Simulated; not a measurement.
This concerns the surface energy of the Na(110) slab, the mean of its two faces. Reaction: 16 Na (bcc) → cell A.

Cell A: a slab of Na (bcc, Im-3m) cut along (110), 16 atoms, oblique cell of 4.20 × 3.64 Å (12.5 Å²), symmetry Cmme within 0.02 Å, 44.5 Å thick under 16 Å of vacuum, in-plane vectors held at the crystal's; planes from bottom to top: Na × 16; all atoms within 0.5 Å of the crystal's sites, in a cell too small to show a reconstruction; spin state with PBE: run without spin, k-point mesh 13×15×1.
```
CELL_PARAMETERS angstrom
      4.19908     0.00000     0.00000
      2.09954     2.96920     0.00000
      0.00000     0.00000    60.53800
ATOMIC_POSITIONS crystal
  Na 0.50000 0.00000 0.13215
  Na 0.00000 0.00000 0.18120
  Na 0.50000 0.00000 0.23024
  Na 0.00000 0.00000 0.27929
  Na 0.50000 0.00000 0.32834
  Na 0.00000 0.00000 0.37738
  Na 0.50000 0.00000 0.42643
  Na 0.00000 0.00000 0.47548
  Na 0.50000 0.00000 0.52452
  Na 0.00000 0.00000 0.57357
  Na 0.50000 0.00000 0.62262
  Na 0.00000 0.00000 0.67166
  Na 0.50000 0.00000 0.72071
  Na 0.00000 0.00000 0.76976
  Na 0.50000 0.00000 0.81880
  Na 0.00000 0.00000 0.86785
```

Reference: Na (bcc, Im-3m), 1 atom in the cell, the relaxed perfect crystal repeated, atoms not moved again, k-point mesh 13×15×15 on the run's own vectors.

Plane-wave PAW calculations with the program, its default PAW set, cutoff 420 eV. The structures are at rest with PBE, within the held lattices. Neutral cells; Fermi-Dirac smearing of at most 0.10 eV in the solids, energies taken to zero width. A dispersion term (D3(BJ), or D4 for r2SCAN) was computed beside these levels and is taken off wherever the name lacks it. Space groups of crystals are read within 0.01 Å. No zero-point or thermal terms. Cells are local rest points, mostly with their start's symmetry. No correction for cell size.

**Question.** Give the value at the level PBE.

**Answer.** 0.20 J/m², for 16 Na (bcc) → cell A.
